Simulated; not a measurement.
# 1T (CdI2-type) MgBr₂

The numbers are results of HSE06 (PAW), not measurements.

Run with plane-wave cutoff 500 eV, 6×6×4 k mesh (along the axes of the cell as run), gaussian smearing 0.02 eV, scalar-relativistic PAW data made under PBE.

Cell: relaxed at this level.

```json
{
  "equilibrium_volume_per_atom": "30.28 Å³/atom",
  "lattice_parameter_a": "3.854 Å",
  "c axis length": "7.061 Å",
  "band_gap": "5.76 eV (on the SCF k mesh)"
}
```

Note: the cell comes from a level without a dispersion term, which matters for the spacing of layers, chains or molecules; the volume lies 15 % above that of the published cell; the cell has widely spaced layers and the level no dispersion term, so their spacing and the moduli can rest on weak binding.

Spin–orbit coupling is not included.

The computed numbers hold no vibrational or temperature effects.

The result took very roughly 14 core-minutes.
